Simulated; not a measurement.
Output of an unnamed-code run (abridged):

```
WARN dft: RAYON_NUM_THREADS=1 ignored (pool sized by the plan → 1); use --threads N
Pseudopotentials: kind: paw
Pseudopotential: Pd, paw, valence charge 18
Pseudopotential: Au, paw, valence charge 19
Crystal: 4 atoms, lattice volume = 67.473 Å³
Basis set: ecut = 420.4159175005146 eV, 1357 PW (Γ), exchange–correlation on 60×60×60 points (8 copies of the dense FFT grid, shifted against one another)
Bands: 45, of which v1, the nominal top of the filled ones, is band 38 counted from 1 (37 counted from 0)
Symmetry: 48 space group operations
Space group: Pm-3m (ITA 221), of the structure as read, at distance tolerance 4.1e-5 Å
k-points: 56 of 1331
PAW frozen core: Pd, regenerated for the run's functional, and the local potential with it
PAW frozen core: Au, regenerated for the run's functional, and the local potential with it
Initial density: superposition of atomic densities (chi_scale 0.1, normalization cell, long waves kept (reshape's long-wave potential 0.00 eV rms))
Initial wavefunctions: pseudopotential atomic-orbital guess
Eigensolver: davidson
Functional: x = pbesol(κ = 0.804, μ = 0.12345679012345678), c = pbesol(β = 0.046)
SCF iter   1: F=—  HF=-45935.475216 eV  |F-HF|=—  |Δ(HF+E_count)|=         —  Δρ=9.28e-2  dr2=7.07e0  ethr=3.10e-3  ⟨swp⟩=4.7  Hψ=7774  notcnv=0
all-band conjugate gradients solve this SCF's bands
preconditioner: auto → Kerker (q_TF=auto, 2.777 Å⁻¹)
SCF iter   2: F=—  HF=-45934.059096 eV  |F-HF|=—  |Δ(HF+E_count)|=    1.42e0  Δρ=4.81e-2  dr2=1.99e0  ethr=3.10e-3  ⟨swp⟩=2.1  Hψ=4132  notcnv=0  defer=106
SCF iter   3: F=—  HF=-45933.525591 eV  |F-HF|=—  |Δ(HF+E_count)|=   5.34e-1  Δρ=8.78e-3  dr2=6.04e-2  ethr=2.66e-3  ⟨swp⟩=2.1  Hψ=3844  notcnv=0  defer=106
SCF iter   4: F=—  HF=-45933.518776 eV  |F-HF|=—  |Δ(HF+E_count)|=   6.82e-3  Δρ=1.75e-3  dr2=3.93e-3  ethr=8.05e-5  ⟨swp⟩=1.2  Hψ=3193  notcnv=0  defer=106
SCF iter   5: F=—  HF=-45933.517924 eV  |F-HF|=—  |Δ(HF+E_count)|=   8.52e-4  Δρ=5.19e-4  dr2=4.18e-4  ethr=5.23e-6  ⟨swp⟩=2.7  Hψ=3790  notcnv=0  defer=106
SCF iter   6: F=—  HF=-45933.517836 eV  |F-HF|=—  |Δ(HF+E_count)|=   8.77e-5  Δρ=2.20e-4  dr2=2.69e-5  ethr=5.57e-7  ⟨swp⟩=2.4  Hψ=3768  notcnv=0  defer=106
SCF iter   7: F=—  HF=-45933.517814 eV  |F-HF|=—  |Δ(HF+E_count)|=   2.29e-5  Δρ=5.61e-5  dr2=2.37e-6  ethr=3.59e-8  ⟨swp⟩=2.0  Hψ=4341  notcnv=0  defer=106
SCF iter   8: F=—  HF=-45933.517813 eV  |F-HF|=—  |Δ(HF+E_count)|=   2.27e-7  Δρ=1.54e-5  dr2=1.65e-7  ethr=3.16e-9  ⟨swp⟩=2.6  Hψ=3983  notcnv=0  defer=106
SCF iter   9: F=-45933.517813 eV  HF=-45933.517813 eV  |F-HF|=1.18e-8  |Δ(HF+E_count)|=   1.76e-8  Δρ=5.31e-6  dr2=1.84e-8  ethr=1.33e-10  ⟨swp⟩=10.0  Hψ=10679  notcnv=0
SCF 1 converged in 9 iterations: F = -45933.517813 eV  dr2 = 1.84e-8
SCF converged after 9 iterations
Free energy (F): -45933.517813 eV
Harris-Foulkes:  -45933.517813 eV  (|F-HF|=1.18e-8)
Internal energy: -45933.462200 eV  (E = F + TS)
E sigma→0 (E₀):  -45933.490007 eV
Entropy (-TS):   -0.055613 eV (-13.903 meV/atom)
Fermi energy:    19.294806 eV
--- Per-component energies (eV) ---
  E_band       = -816.378372
  E_kinetic    = 2179.857071
  E_local      = -7087.089126  (includes V_loc(G=0)·N_el)
  E_nonlocal   = 678.042746
  E_hartree    = 2995.327932
  E_xc         = -778.626582
  E_vxc        = -956.082159  (∫ρ·V_xc dr)
  E_paw        = -32516.696231  (= ΣΔE_a)
  E_vpaw       = -1621.777534  (= ΣTr[D̂ρ^β])
  E_aug_tail   = 0.005173  (compensation charges beyond the density's cutoff)
  E_ewald      = -11405.514288
  E_core_change = 1.231106  (= ΣΔE_core)
  E_smearing   = -0.055613  (= −TS)
  E_closure    = 0.000000  (closes the sum)
  Σ components = -45933.517813   (vs F -45933.517813, Δ=0.00e0)
--- Forces (eV/Å), atoms counted from 1 ---
  atom   1  Pd    -0.00000000     0.00000000    -0.00000000
   [... zero for the other atoms too ...]
  max |Σ_I F_I| component: 2.31e-28 eV/Å
--- Stress (GPa, compression-positive) ---
       -5.328507      -0.000000       0.000000
        0.000000      -5.328507       0.000000
        0.000000       0.000000      -5.328507
  P = ⅓ Tr σ = -5.3285 GPa (-53.285 kbar)
  The stress holds the Pulay correction. Without it, at fixed plane waves, as pw.x and ABINIT print it: P = -5.3706 GPa
--- Band table (eV; the first three rows and the last of 56) ---
  k-point 0: bands = ["-85.9597", "-85.9473", "-85.9473", "-64.2664", "-37.3493", "-37.3493", "-37.3493", "-37.2397", "-37.2397", "-37.2397", "-37.1942", "-37.1942", "-37.1942", "-30.0304", "-30.0304", "-30.0304", "10.2788", "12.7417", "13.1224", [...]
  k-point 1: bands = ["-85.9595", "-85.9475", "-85.9473", "-64.2664", "-37.3476", "-37.3476", "-37.3463", "-37.2401", "-37.2401", "-37.2398", "-37.1974", "-37.1955", "-37.1955", "-30.0306", "-30.0304", "-30.0304", "10.3735", "12.7965", "13.1562", [...]
  k-point 2: bands = ["-85.9588", "-85.9482", "-85.9473", "-64.2664", "-37.3427", "-37.3427", "-37.3375", "-37.2415", "-37.2415", "-37.2400", "-37.2066", "-37.1989", "-37.1989", "-30.0313", "-30.0306", "-30.0306", "10.6520", "12.9505", "13.2487", [...]
  k-point 55: bands = ["-85.9516", "-85.9513", "-85.9513", "-64.2663", "-37.4096", "-37.3149", "-37.3147", "-37.3147", "-37.2203", "-37.2203", "-37.1879", "-37.1879", "-37.1876", "-30.0314", "-30.0313", "-30.0313", "12.6523", "12.7078", "12.7078", [...]
```

The structure:

```xyz
4
Lattice="4.0711 0.0000 0.0000 0.0000 4.0711 0.0000 0.0000 0.0000 4.0711" Properties=species:S:1:pos:R:3 pbc="T T T"
Pd     0.0000     0.0000     0.0000
Au     0.0000     2.0355     2.0355
Au     2.0355     0.0000     2.0355
Au     2.0355     2.0355     0.0000
```

**Question.** Write an input that gives this output.

**Answer.** Other spellings and defaults could give the same log, and not every line can be read from it. The input that was run (DFT, PBEsol, plane waves, PAW files made with PBE):

Unnamed-code input:
```yaml
crystal:
  lattice:
    - [4.071080, 0.000000, 0.000000]
    - [0.000000, 4.071080, 0.000000]
    - [0.000000, 0.000000, 4.071080]
  atoms:
    - { symbol: Pd, position: [0.000000, 0.000000, 0.000000] }
    - { symbol: Au, position: [0.000000, 0.500000, 0.500000] }
    - { symbol: Au, position: [0.500000, 0.000000, 0.500000] }
    - { symbol: Au, position: [0.500000, 0.500000, 0.000000] }
basis:
  ecutwfc: 30.9 Ry
kpoints:
  mp_grid: { grid: [11, 11, 11] }
hamiltonian:
  xc: pbesol
  pseudopotentials: { paw: { folder: ./paw }, kind: paw }
scf:
  occupations: { method: gaussian, width: 0.02 Ry }
output:
  forces: true
  eigenvalues: true
  stress: true
```

The starting cell comes from a database of computed structures (which also holds hypothetical and non-ambient phases and stackings), without a prior relaxation at this level. Spin-orbit coupling is off. Spin polarisation is off. With a pressure of about -5 GPa the cell is away from its equilibrium volume at this level. The unnamed code's pressure includes its estimate of the finite-basis (Pulay) stress.

The unnamed code is an electronic-structure program.
